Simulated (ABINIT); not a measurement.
**Input and output of a self-consistent single point for K₂NaTlCl₆ (Fm-3m, 10 atoms in the cell) (ABINIT)**

Method of the run: LDA (PW92), norm-conserving pseudopotentials (PseudoDojo nc-sr-04 LDA standard) (plane waves; ABINIT).

The input file:

```
# K2NaTlCl6, PseudoDojo nc-sr-04 LDA standard
pp_dirpath "./"
pseudos "K.upf, Na.upf, Tl.upf, Cl.upf"
acell 7.5561218506 7.5561218506 7.5561218506 Angstrom
rprim
         0.0000000000    0.7071067812    0.7071067812
         0.7071067812    0.0000000000    0.7071067812
         0.7071067812    0.7071067812    0.0000000000
natom 10
ntypat 4
znucl 19 11 81 17
typat 1 1 2 3 4 4 4 4 4 4
xred
         0.7500000000    0.7500000000    0.7500000000
         0.2500000000    0.2500000000    0.2500000000
         0.5000000000    0.5000000000    0.5000000000
         0.0000000000    0.0000000000    0.0000000000
         0.7558100000    0.2441900000    0.2441900000
         0.2441900000    0.7558100000    0.7558100000
         0.2441900000    0.7558100000    0.2441900000
         0.7558100000    0.2441900000    0.7558100000
         0.2441900000    0.2441900000    0.7558100000
         0.7558100000    0.7558100000    0.2441900000
ecut 44
ixc 7
occopt 7
tsmear 0.05 eV
nband 52
kptopt 1
ngkpt 3 3 3
nshiftk 1
shiftk 0 0 0
nstep 80
tolvrs 1.0e-11
prtwf 0
prtden 0
enunit 1
```

Output, abridged:

```
 Symmetries : space group Fm -3 m (#225); Bravais cF (face-center cubic)

 -outvars: echo values of preprocessed input variables --------
            acell      1.4279000924E+01  1.4279000924E+01  1.4279000924E+01 Bohr
             ecut      4.40000000E+01 Hartree
           enunit           1
              ixc           7
         kptrlatt        3    0    0      0    3    0      0    0    3
          kptrlen      4.28370028E+01
            natom          10
            nband          52
            ngfft          90      90      90
             nkpt           4
            nstep          80
             nsym          48
           ntypat           4
           occopt           7
            rprim      0.0000000000E+00  7.0710678120E-01  7.0710678120E-01
                       7.0710678120E-01  0.0000000000E+00  7.0710678120E-01
                       7.0710678120E-01  7.0710678120E-01  0.0000000000E+00
          spgroup         225
           tolvrs      1.00000000E-11
           tsmear      1.83746627E-03 Hartree
            typat      1  1  2  3  4  4  4  4  4  4
             xred      7.5000000000E-01  7.5000000000E-01  7.5000000000E-01
                       2.5000000000E-01  2.5000000000E-01  2.5000000000E-01
                       5.0000000000E-01  5.0000000000E-01  5.0000000000E-01
                       0.0000000000E+00  0.0000000000E+00  0.0000000000E+00
                       7.5581000000E-01  2.4419000000E-01  2.4419000000E-01
                       2.4419000000E-01  7.5581000000E-01  7.5581000000E-01
                       2.4419000000E-01  7.5581000000E-01  2.4419000000E-01
                       7.5581000000E-01  2.4419000000E-01  7.5581000000E-01
                       2.4419000000E-01  2.4419000000E-01  7.5581000000E-01
                       7.5581000000E-01  7.5581000000E-01  2.4419000000E-01
            znucl       19.00000   11.00000   81.00000   17.00000

== DATASET  1 ==================================================================

 Exchange-correlation functional for the present dataset will be:
  LDA: Perdew-Wang 92 LSD fit to Ceperley-Alder data - ixc=7
 Citation for XC functional:
  J.P.Perdew and Y.Wang, PRB 45, 13244 (1992)

 Real(R)+Recip(G) space primitive vectors, cartesian coordinates (Bohr,Bohr^-1):
 R(1)=  0.0000000 10.0967784 10.0967784  G(1)= -0.0495207  0.0495207  0.0495207
 R(2)= 10.0967784  0.0000000 10.0967784  G(2)=  0.0495207 -0.0495207  0.0495207
 R(3)= 10.0967784 10.0967784  0.0000000  G(3)=  0.0495207  0.0495207 -0.0495207
 Unit cell volume ucvol=  2.0586308E+03 bohr^3
 Angles (23,13,12)=  6.00000000E+01  6.00000000E+01  6.00000000E+01 degrees

 getcut: wavevector=  0.0000  0.0000  0.0000  ngfft=  90  90  90
         ecut(hartree)=     44.000   => boxcut(ratio)=   2.11109

12 -1012 2 -1 2170                            pspcod,pspxc,lmax,lloc,mmax
     nproj     2     2     2

12 -1012 1 -1 1968                            pspcod,pspxc,lmax,lloc,mmax
     nproj     2     2     0

12 -1012 2 -1 1936                            pspcod,pspxc,lmax,lloc,mmax
     nproj     2     2     2

12 -1012 2 -1 1016                            pspcod,pspxc,lmax,lloc,mmax
     nproj     2     2     2

   9.53216058E+03                                ecore*ucvol(ha*bohr**3)

_setup2: Arith. and geom. avg. npw (full set) are   28706.778   28706.762

--- !BeginCycle
solver: {iscf: 7, nstep: 80, nline: 4, wfoptalg: 0, }
tolerances: {tolvrs: 1.00E-11, }
...

     iter   Etot(hartree)      deltaE(h)  residm     vres2
 ETOT  1  -264.31557312135    -2.643E+02 2.139E-01 2.353E+03
 ETOT  2  -264.98315811056    -6.676E-01 1.594E-02 5.608E+02
 ETOT  3  -265.02769733446    -4.454E-02 7.625E-03 2.279E+01
 ETOT  4  -265.02812481981    -4.275E-04 6.952E-03 4.106E+00
 ETOT  5  -265.02819096629    -6.615E-05 1.812E-03 5.544E-01
 ETOT  6  -265.02819964999    -8.684E-06 1.086E-03 8.895E-02
   [... 5 lines left out ...]
 ETOT 12  -265.02820130683     5.599E-11 2.028E-04 1.689E-08
 ETOT 13  -265.02820130688    -5.269E-11 1.391E-04 6.272E-10
 ETOT 14  -265.02820130687     1.125E-11 1.730E-04 7.485E-11
 ETOT 15  -265.02820130685     1.802E-11 1.179E-04 1.145E-11
 ETOT 16  -265.02820130686    -2.160E-12 1.451E-04 2.594E-12

 At SCF step   16       vres2   =  2.59E-12 < tolvrs=  1.00E-11 =>converged.

 Cartesian components of stress tensor (hartree/bohr^3)
  sigma(1 1)=  9.31838787E-05  sigma(3 2)=  0.00000000E+00
  sigma(2 2)=  9.31838787E-05  sigma(3 1)=  0.00000000E+00
  sigma(3 3)=  9.31838787E-05  sigma(2 1)=  0.00000000E+00

 ----iterations are completed or convergence reached----

 reduced coordinates (array xred) for   10 atoms
       0.750000000000      0.750000000000      0.750000000000
       0.250000000000      0.250000000000      0.250000000000
       0.500000000000      0.500000000000      0.500000000000
       0.000000000000      0.000000000000      0.000000000000
       0.755810000000      0.244190000000      0.244190000000
       0.244190000000      0.755810000000      0.755810000000
       0.244190000000      0.755810000000      0.244190000000
       0.755810000000      0.244190000000      0.755810000000
       0.244190000000      0.244190000000      0.755810000000
       0.755810000000      0.755810000000      0.244190000000
 cartesian forces (eV/Angstrom) at end:
    1      0.00000000000000     0.00000000000000     0.00000000000000
    2      0.00000000000000     0.00000000000000     0.00000000000000
    3      0.00000000000000     0.00000000000000     0.00000000000000
    4      0.00000000000000     0.00000000000000     0.00000000000000
    5     -0.20338123475781     0.00000000000000     0.00000000000000
    6      0.20338123475781    -0.00000000000000     0.00000000000000
    7      0.00000000000000    -0.20338123475781    -0.00000000000000
    8     -0.00000000000000     0.20338123475781     0.00000000000000
    9      0.00000000000000     0.00000000000000    -0.20338123475781
   10      0.00000000000000    -0.00000000000000     0.20338123475781
 frms,max,avg= 9.0954853E-02 2.0338123E-01   0.000E+00  0.000E+00  0.000E+00 e/A
 length scales= 14.279000924347 14.279000924347 14.279000924347 bohr
              =  7.556121850600  7.556121850600  7.556121850600 angstroms
 Fermi (or HOMO) energy (eV) =   0.04235   Average Vxc (eV)=  -8.27499
 Eigenvalues (   eV  ) for nkpt=   4  k points:
 kpt#   1, nband= 52, wtk=  0.03704, kpt=  0.0000  0.0000  0.0000 (reduced coord)
 -49.36920  -28.53634  -28.53571  -21.88904  -21.88904  -21.88904  -13.82576  -13.40412
 -13.40412  -13.30449  -13.30449  -13.30449  -12.19018  -12.19018  -12.19018  -12.18144
 -12.18144  -12.18144  -10.19804  -10.19804  -10.19804  -10.04866  -10.04866   -6.00652
  -3.06296   -3.06296   -3.06296   -2.10900   -2.10900   -2.10900   -1.17390   -1.17390
  -1.17390   -1.04793   -1.04793   -1.04793   -0.94196   -0.94196   -0.62597   -0.62597
  -0.62597    0.93360    4.06990    5.48638    5.68917    5.68917    5.68917    6.24276
   6.24276    7.22397    7.22397    7.22398
 prteigrs : prtvol=0 or 1, do not print more k-points.

--- !EnergyTerms
comment             : Components of total free energy in Hartree
kinetic             :  1.13191913546310E+02
hartree             :  7.23774894068047E+01
xc                  : -6.47871239760906E+01
Ewald energy        : -1.56857846530046E+02
psp_core            :  4.63034000898363E+00
local_psp           : -2.30052692767382E+02
non_local_psp       : -3.53028099543501E+00
internal            : -2.65028201306855E+02
'-kT*entropy'       : -5.34199576257582E-18
total_energy        : -2.65028201306855E+02
total_energy_eV     : -7.21178411948619E+03
band_energy         : -3.01259484479159E+01
...

-Cartesian components of stress tensor (GPa)         [Pressure= -2.7416E+00 GPa]
- sigma(1 1)=  2.74156390E+00  sigma(3 2)=  0.00000000E+00
- sigma(2 2)=  2.74156390E+00  sigma(3 1)=  0.00000000E+00
- sigma(3 3)=  2.74156390E+00  sigma(2 1)=  0.00000000E+00

 Calculation completed.
```

The run converged in 16 iterations.

The starting cell comes from a database of computed structures (which also holds hypothetical and non-ambient phases and stackings), without a prior relaxation at this level.

Cost on one core of a shared machine: roughly 20 min.
